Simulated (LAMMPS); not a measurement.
Consider a free-standing liquid film of Si, 1800 atoms, at 1690 K in molecular dynamics.

Level of theory: classical MD, pair style tersoff/mod/c, file Si.tersoff.modc (LAMMPS).

```
z (Å)   number density (Å⁻³)
------  --------------------
-27.04                0.0000
-26.03                0.0016
-25.03                0.0096
-24.03                0.0300
-23.03                0.0474
-22.03                0.0548
-21.03                0.0528
-20.03                0.0529
-19.03                0.0514
-18.02                0.0499
-17.02                0.0514
-16.02                0.0508
-15.02                0.0513
-14.02                0.0520
-13.02                0.0499
-12.02                0.0510
-11.01                0.0520
-10.01                0.0505
-9.010                0.0506
-8.010                0.0519
-7.010                0.0504
-6.010                0.0496
-5.010                0.0530
-4.010                0.0522
-3.000                0.0480
-2.000                0.0531
-1.000                0.0521
0.000                 0.0499
1.000                 0.0506
2.000                 0.0515
3.000                 0.0507
4.010                 0.0516
5.010                 0.0500
6.010                 0.0517
7.010                 0.0490
8.010                 0.0516
9.010                 0.0509
10.01                 0.0514
11.01                 0.0507
12.02                 0.0491
13.02                 0.0519
14.02                 0.0508
15.02                 0.0513
16.02                 0.0503
17.02                 0.0496
18.02                 0.0515
19.03                 0.0523
20.03                 0.0512
21.03                 0.0531
22.03                 0.0538
23.03                 0.0413
24.03                 0.0199
25.03                 0.0047
26.03                 0.0006
27.04                 0.0001
28.04                 0.0000
```

The data show:
- number density in the middle: 0.0510 Å⁻³

Caution: this liquid lies under the melting point of about 1770 K that Si.tersoff.modc gives, so it is undercooled.
